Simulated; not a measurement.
# Cs2AgBiBr6: energy against strain

Cs2AgBiBr6 (Fm-3m, 33.242 Å³/atom and stress up to 0.01 GPa in the relaxed cell, cube axes along x, y and z) under a strain ε along a cube axis (axis z), the other axes held. LDA in a plane-wave DFT program (PAW, default set), 420 eV, 5×5×5 Γ-centred mesh, Fermi-Dirac smearing 0.05 eV; ions are relaxed, or left where forces stay under 0.02 eV/Å, within the symmetry of each cell. Against the start cell, which lies near the measured one, the relaxed cell differs by -6.2 % in volume; the values below rest on it.

Here s stands for strain and y for E less E0.

```csv
strain (%),E less E0 (meV/atom)
-3.00,?
-1.50,1.45
-0.75,0.34
0.00,0.00
0.75,0.35
1.50,1.31
```

Taking a parabola for y over the 5 complete rows: Least squares gives y = 0.000 - 0.0360·s + 0.6133·s². Residuals (row less fit): 0.016, -0.032, 0.000, 0.032, -0.016; standard error 0.036 (degrees of freedom: 2). Twice the quadratic coefficient over the volume, 2 × 0.6133 meV × 10⁴ × 0.1602 / 33.242 Å³, is the elastic constant C11 = 59 ± 2 GPa (± standard error of the fit, which holds the terms cut off).

**Question.** Estimate the missing y (s = -3.00); what did the run itself give?

**Answer.** y = 0.000 - 0.0360 × (-3.00) + 0.6133 × (-3.00)² = 5.628 meV/atom. The calculation gives 6.28 meV/atom, 0.652 meV/atom above the prediction (10.4 % of the range of y in the table). The row lies outside the fitted rows, so this is an extrapolation. From the scatter of the fitted rows alone, a prediction at this place has a standard error of 0.147 meV/atom, so the miss is 4.4 times that.

A polynomial of degree 3 through the 8 other runs of the series gives 6.25 there, so most of the miss is curvature that the fit leaves out. The primitive cell can neither tilt nor turn polar against its symmetry, as such crystals can under strain. The start is a measured cell from the literature; how it stands against other phases or cation orders wasn't checked. Spin-orbit coupling is left out, which can shift these values for the heavy elements here. Rows are the converged runs of the series near zero and its far end; series whose fitted rows scatter by over a few per cent of the range, as at a crossing or softening among them, aren't shown in this form, nor equations of state whose B0' disagrees with the runs' pressures. Most that stay on the fit to the last digits aren't either.
